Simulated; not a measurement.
## Zr: response to strain

The parent structure is Zr in the hcp (Mg type) structure (space group P6_3/mmc, No. 194; a = 3.1438 Å, c = 5.0928 Å; relaxed with 0.1 eV smearing). Axes: x lies along a and z along c of the hexagonal cell.

Strains are applied to the cell and any free atomic positions relax.

Computed with Kohn–Sham DFT with the LDA functional, run with PAW and 420 eV plane waves, spin-orbit coupling left out.

Candidates:
(a) uniaxial strain ε_xx = +1.00 %
(b) uniaxial strain ε_xx = +2.50 %
(c) uniaxial strain ε_xx = +3.00 %
(d) uniaxial strain ε_xx = −2.00 %
(e) uniaxial strain ε_xx = −0.50 %

Notes on the quantities. energy relative to the base: free energy F.

Q: Order them by energy relative to the base, lowest first.

A: (e) uniaxial strain ε_xx = −0.50 % (+0.2 meV/atom), (a) uniaxial strain ε_xx = +1.00 % (+0.9 meV/atom), (d) uniaxial strain ε_xx = −2.00 % (+3.4 meV/atom), (b) uniaxial strain ε_xx = +2.50 % (+5.5 meV/atom), (c) uniaxial strain ε_xx = +3.00 % (+7.8 meV/atom)

Whether these cells are dynamically stable was not tested. The final runs are not spin-polarised.
